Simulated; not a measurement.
A thermal frame of Pd (fcc), cell Pd32, with the crystal as the starting point, held near 4 GPa [in the run: it stayed crystalline; mean temperature 296 K (target 300 K); density 11.64 g/cm³, volume +3 % from the start crystal's], from MD with PBE at 300 K. Calculation: PBE (plane waves, PAW).

plane-wave cutoff: 420 eV
k-points: 2x2x2 mesh shifted by half a step
Fermi-Dirac width: 0.086 eV
spin: not polarised; no spin-orbit coupling

A check of the k-sampling: on the last frame of the same run a denser mesh moved the PBE forces by 0.024 eV/Å rms, the static pressure by -0.30 GPa and the free energy by -20 meV/atom.

```xyz
32
Lattice="7.8621 0.0000 0.0000 0.0000 7.8621 0.0000 0.0000 0.0000 7.8621" Properties=species:S:1:pos:R:3 pbc="T T T"
Pd     0.0938    -0.4500    -0.1918
Pd     0.1770     1.5430     1.7951
Pd     2.2105    -0.3141     1.7825
Pd     2.0162     1.6320    -0.0817
Pd     0.1008    -0.2698     3.9199
Pd     0.3295     1.7127     5.8864
Pd     2.1177    -0.2810     5.8700
Pd     2.1533     1.6224     3.8035
Pd     0.1755     3.6565    -0.2418
Pd     0.1914     5.4910     1.9341
Pd     2.0789     3.4995     1.8125
Pd     2.3187     5.5690    -0.1581
Pd     0.2047     3.6235     3.8263
Pd     0.0707     5.5957     5.7548
Pd     2.1458     3.6651     5.7746
Pd     2.1969     5.4912     3.7746
Pd     4.0382    -0.3533    -0.0989
Pd     4.0647     1.6340     1.7629
Pd     6.0744    -0.3318     1.9313
Pd     6.0715     1.5909    -0.2003
Pd     4.0851    -0.3295     3.8945
Pd     4.1336     1.6305     5.6808
Pd     6.0529    -0.3263     5.8062
Pd     6.0292     1.6663     3.8526
Pd     4.1646     3.5907    -0.0575
Pd     4.1241     5.6558     1.8634
Pd     6.1621     3.4723     1.7842
Pd     6.0116     5.5144    -0.1236
Pd     4.1088     3.7097     3.7041
Pd     4.1684     5.5461     5.7927
Pd     6.0938     3.6544     5.7485
Pd     6.0317     5.5440     3.7897
```

Q: Give the forces on all atoms (eV/Å).

A: 
```
atom              Fx Fy Fz
----  --------------------
Pd1      0.396 0.178 0.945
Pd2    -0.340 -0.024 0.489
Pd3    -1.062 -0.396 0.799
Pd4     1.276 0.123 -0.194
Pd5    0.747 -0.217 -0.498
Pd6   -1.392 -0.454 -1.298
Pd7    0.178 -0.606 -0.797
Pd8     -0.120 0.037 0.038
Pd9      0.105 0.310 1.071
Pd10   -0.027 0.688 -0.767
Pd11    0.210 0.730 -0.049
Pd12   -1.474 -0.446 0.399
Pd13   -0.192 -0.582 0.004
Pd14   0.910 -0.097 -0.222
Pd15   0.613 -0.128 -0.008
Pd16    -0.536 1.005 0.266
Pd17    1.130 0.708 -0.452
Pd18    0.450 -0.067 0.541
Pd19    0.052 0.114 -0.535
Pd20    -0.024 0.107 0.290
Pd21  -0.125 -0.045 -0.503
Pd22    -0.471 0.585 0.915
Pd23   -0.301 0.092 -0.185
Pd24    0.483 0.128 -0.309
Pd25  -0.414 -0.360 -0.464
Pd26   0.116 -0.593 -0.084
Pd27    -0.261 0.482 0.319
Pd28     0.432 0.404 0.602
Pd29    0.146 -1.183 0.262
Pd30   -0.471 0.053 -0.374
Pd31  -0.385 -0.742 -0.119
Pd32    0.352 0.195 -0.083
```
